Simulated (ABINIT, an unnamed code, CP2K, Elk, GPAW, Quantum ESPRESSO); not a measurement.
**Code comparison for Zn3CrS4 (P-43m, 8 atoms in the cell)**

Self-consistent single point.

```
CELL_PARAMETERS angstrom
      5.46733     0.00000     0.00000
      0.00000     5.46733     0.00000
      0.00000     0.00000     5.46733
ATOMIC_POSITIONS crystal
  Zn 0.50000 0.50000 0.00000
  Zn 0.00000 0.50000 0.50000
  Zn 0.50000 0.00000 0.50000
  Cr 0.00000 0.00000 0.00000
  S  0.74884 0.74884 0.25116
  S  0.74884 0.25116 0.74884
  S  0.25116 0.25116 0.25116
  S  0.25116 0.74884 0.74884
```
Moments meant for the start (each program seeds them in its own way; μB, in the order of the atoms Zn Zn Zn Cr S S S S): 0.0 0.0 0.0 3.0 0.0 0.0 0.0 0.0.

All programs got the same cell, k-point mesh and kind of occupations, and the same starting moments (in the unnamed code's words: kpoints.mp_grid.grid = 3 3 3; magnetization.spin_polarized = true; scf.occupations.method = fermi_dirac; scf.occupations.width = 0.1 eV); potentials, basis and cutoffs are each program's usual ones.

```tsv
code	model	pressure (GPa)	largest force (eV/Å)	size of the net moment (μB/atom)	k-points	cutoff
CP2K	PBEsol, GPW, DZVP-MOLOPT-SR-GTH basis, GTH-PBE potentials (GTH_POTENTIALS)	-3.17	0.005	0.50	14	grid 600 Ry
unnamed code	PBEsol, PAW files made with PBE	-3.60	0.001	0.50	4	420 eV
ABINIT	PBEsol, PAW (JTH v2.0 PBE PAW, files made for PBE)	-3.59	0.028	0.50	4	30 Ha
Quantum ESPRESSO	PBEsol, PseudoDojo standard norm-conserving (PBESOL) pseudopotentials	-3.49	0.038	0.50	4	95 Ry
Elk	PBEsol, all-electron FP-LAPW, Elk's shipped species files, APW+lo basis with extra local orbitals	–	–	0.50	5	rgkmax 8
GPAW	PBEsol, GPAW PAW datasets PBEsol (made by gpaw-setup)	-3.37	0.064	0.50	4	850 eV
```

A dash marks a value that a program does not give, or that is left out as unsure.

The spread over the programs that give each value: pressure within 0.43 GPa; largest force within 0.063 eV/Å; size of the net moment within 0.00 μB/atom.

The starting cell comes from a database of computed structures (which also holds hypothetical and non-ambient phases and stackings), without a prior relaxation at this level. On the unnamed code's run: With one magnetic atom in the cell only a parallel order is possible. In the base run, with a pressure of about -4 GPa the cell is away from its equilibrium volume at this level. Without a gap this mesh is coarse (it stands for a supercell whose shortest vector is 16 Å).

**Question.** Why do the programs differ, and what cannot be compared?

**Answer.** Differences of this kind can come from the potentials, where these differ, and from what each basis and cutoff leave unconverged. The valence holds different numbers of electrons (CP2K 74, the unnamed code 74, ABINIT 74, Quantum ESPRESSO 98, GPAW 66). The zero of total energies and Fermi levels follows the potentials and each program's conventions, so they are not compared here. CP2K uses small atom-centred bases, whose incompleteness enters pressures, forces and empty levels differently from a plane-wave cutoff. Elk treats all electrons, but the usual bases taken here (sphere radii, linearisation, local orbitals, empty states) were not tested for convergence, so the values are no reference for the others. The unnamed code's pressure is given at a fixed set of plane waves, as the other plane-wave codes print theirs; with its correction for the finite basis it is -3.54 GPa. Site moments depend on each program's spheres or projections; the total moment of the cell does not. The programs reduce the same mesh by symmetry to different extents, which changes the work and not the result.

The shared mesh is coarse (it stands for a supercell whose shortest vector is 16 Å), so the values are not converged in it.

Left out of this page: FLEUR (with a known weakness of the program).

Keys are those of the unnamed code.
